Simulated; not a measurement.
# Response to strain in NaI

Base system: NaI in the rock salt structure (space group Fm-3m, No. 225; a = 6.5281 Å).

Strains are applied to the cell and any free atomic positions relax.

Method: PBE (plane waves to 420 eV, PAW, no spin-orbit coupling).

Notes on the quantities. energy relative to the base: free energy F.

```tsv
isotropic strain (%)	energy relative to the base (meV/atom)
-2.5	10.3
-1.5	3.6
-0.5	0.4
0	0.0
0.5	0.3
1	1.4
2	?
2.5	8.3
3	11.8
```

Task: Fit ΔE = Aε² + Bε³ (ε in %) to the rows shown and predict the withheld row.

Result: Least squares on the printed values gives A = 1.49 and B = -0.062 meV/atom (largest residual 0.1 meV/atom); this predicts 5.5 meV/atom, and the run gives 5.4 meV/atom, in agreement.

Whether these cells are dynamically stable was not tested.

The program is a code for electronic structure.
